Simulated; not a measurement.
## Habitual settings against a tight run: the (101) slab of Ag (cut from a parent of space group no. 225; 12 atoms in the cell)

Self-consistent single point.

```
Ag
1.0
    4.15320     0.00000     0.00000
    0.00000     5.87352     0.00000
    0.00000     0.00000    21.25560
Ag
12
Direct
  0.00000   0.45833   0.39759
  0.50000   0.20833   0.32932
  0.00000   0.95833   0.39759
  0.50000   0.70833   0.32932
  0.00000   0.95833   0.53413
  0.50000   0.70833   0.46586
  0.00000   0.45833   0.53413
  0.50000   0.20833   0.46586
  0.00000   0.45833   0.67068
  0.50000   0.20833   0.60241
  0.00000   0.95833   0.67068
  0.50000   0.70833   0.60241
```

Level of theory: PBE, PAW files (plane waves).

Base settings: basis.ecutwfc = 420 eV; kpoints.mp_grid.grid = 4 3 1; hamiltonian.xc = pbe; hamiltonian.pseudopotentials = {kind: paw} (the program's default PAW files); scf.occupations.method = gaussian; scf.occupations.width = 0.1 eV.

Tight run (finer mesh or higher cutoff; not a proven limit): basis.ecutwfc: 420 eV → 590 eV; kpoints.mp_grid.grid: 4 3 1 → 6 5 1; scf.convergence.dr2_threshold: default (1e-07 eV) → 1e-09 eV. It gave Fermi level (on the code's own zero) 4.29 eV; pressure averaged over the cell with its vacuum -0.65 GPa; largest force (vector length) 0.282 eV/Å.

Quick runs, as changes from the base:
- A: the base itself
- B: basis.ecutwfc: 420 eV → 295 eV; kpoints.mp_grid.grid: 4 3 1 → 4 4 1; scf.occupations.method: gaussian → cold; scf.occupations.width: 0.1 eV → 0.136 eV; scf.convergence.dr2_threshold: default (1e-07 eV) → 0.001 eV
- C: basis.ecutwfc: 420 eV → 210 eV; kpoints.mp_grid.grid: 4 3 1 → 2 2 1; scf.convergence.dr2_threshold: default (1e-07 eV) → 0.001 eV
- D: basis.ecutwfc: 420 eV → 210 eV; kpoints.mp_grid.grid: 4 3 1 → 4 4 1; hamiltonian.xc: pbe → lda; scf.occupations.method: gaussian → methfessel_paxton; scf.occupations.width: 0.1 eV → 0.5 eV [LDA (PW92)]

Energies are extrapolated to zero smearing width, which holds to low order in the width alone.

Dashes: energy of D, another energy zero.

† marks runs with another functional, U, potentials or spin treatment: their distance from the tight run is not a convergence error alone.

The count of work is k-points × plane waves × bands × iterations; it is no time. 

The starting cell comes from a database of computed structures (which also holds hypothetical and non-ambient phases and stackings), without a prior relaxation at this level. The slab is cut from that crystal, and its faces are unrelaxed. Its lattice was rescaled in the plane by a random factor within 2.5 % of one. Without a gap this mesh is coarse (it stands for a supercell whose shortest in-plane vector is 17 Å).

| run | energy less tight (meV/atom) | largest miss in a force vector (eV/Å) | count of work / tight |
|---|---|---|---|
| A | 19.1 | 0.094 | 0.28 |
| B | 110.2 | 0.029 | 0.12 |
| C | 5490.6 | 0.460 | 0.038 |
| D† | – | 0.265 | 0.13 |

Among the runs at the tight run's level, the energy misses run from 19.1 to 5490.6 meV/atom.

Left out of this page: 2 runs of the series outside the window shown, repeating another row's setting, or not comparable.

Keys are those of the program.
